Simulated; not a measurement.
A structure of rock-salt HfN (0 0 1) on antifluorite Mg2Si (0 0 1) (film strained to the substrate, started from cuts of the bulks and a machine-learned relaxation; slabs Mg12Si5 and Hf8N8, which can lie off the formulas) off equilibrium:

```
CELL_PARAMETERS angstrom
      4.49948     0.00000     0.12248
      0.00000     4.49948    -0.06695
      1.13827     0.34138    27.25758
ATOMIC_POSITIONS crystal
  Mg 0.49005 0.88685 0.15431
  Mg 0.98209 0.39080 0.15447
  Mg 0.00329 0.40339 0.03807
  Mg 0.49870 0.90216 0.03813
  Mg 0.41641 0.91752 0.38814
  Mg 0.92263 0.41709 0.38865
  Mg 0.96779 0.41023 0.27100
  Mg 0.46339 0.91272 0.27093
  Mg 0.19322 0.90326 0.62319
  Mg 0.70925 0.40134 0.62356
  Mg 0.81832 0.41521 0.50603
  Mg 0.33825 0.91409 0.50576
  Si 0.97580 0.90145 0.21225
  Si 0.49400 0.39564 0.09509
  Si 0.87568 0.91583 0.44666
  Si 0.44168 0.41396 0.32947
  Si 0.26850 0.41116 0.56460
  Hf 0.10632 0.90217 0.78942
  Hf 0.60625 0.40208 0.78943
  Hf 0.64532 0.90200 0.70583
  Hf 0.14743 0.40228 0.70652
  Hf 0.03061 0.90257 0.95611
  Hf 0.53211 0.40290 0.95559
  Hf 0.56657 0.90223 0.87280
  Hf 0.06681 0.40230 0.87280
  N  0.60708 0.90167 0.78739
  N  0.10641 0.40228 0.78757
  N  0.14428 0.90230 0.70611
  N  0.64763 0.40203 0.70616
  N  0.52971 0.90256 0.95582
  N  0.03160 0.40252 0.95587
  N  0.06519 0.90218 0.87472
  N  0.56540 0.40204 0.87456
```

These are PBE (plane waves to 420 eV, PAW) values and carry that method's errors. No spin–orbit coupling; the runs are not spin-polarised. Its k-point mesh 7×7×1, Fermi–Dirac width 0.05 eV.

### Question
What forces act on the atoms (eV/Å, in the order given), and what is the pressure?

### Answer
```
atom      Fx      Fy      Fz
----  ------  ------  ------
Mg1    0.014   0.126   0.020
Mg2   -0.023   0.066   0.021
Mg3    0.090   0.009   0.336
Mg4   -0.025  -0.056   0.334
Mg5   -0.086  -0.023   0.011
Mg6   -0.120  -0.024   0.004
Mg7   -0.063  -0.041   0.024
Mg8   -0.068  -0.026   0.028
Mg9   -0.018   0.057  -0.403
Mg10   0.067  -0.009  -0.344
Mg11  -0.026   0.001  -0.143
Mg12  -0.085  -0.020  -0.036
Si13  -0.007  -0.018  -0.036
Si14  -0.002   0.001  -0.038
Si15  -0.018  -0.001   0.133
Si16  -0.012   0.003  -0.012
Si17  -0.017  -0.041   0.105
Hf18   0.023   0.005  -0.326
Hf19   0.049  -0.006  -0.248
Hf20   0.285   0.033   0.125
Hf21  -0.092  -0.016   0.450
Hf22   0.109  -0.014  -0.094
Hf23  -0.056  -0.025  -0.481
Hf24  -0.007  -0.005   0.261
Hf25   0.019  -0.010   0.219
N26   -0.031   0.030   0.561
N27    0.019  -0.004   0.135
N28    0.201  -0.049  -0.196
N29   -0.253   0.010  -0.157
N30    0.111   0.034   0.264
N31   -0.090   0.005   0.205
N32    0.063   0.000  -0.587
N33    0.049   0.011  -0.134
```

Pressure: 1.48 GPa.
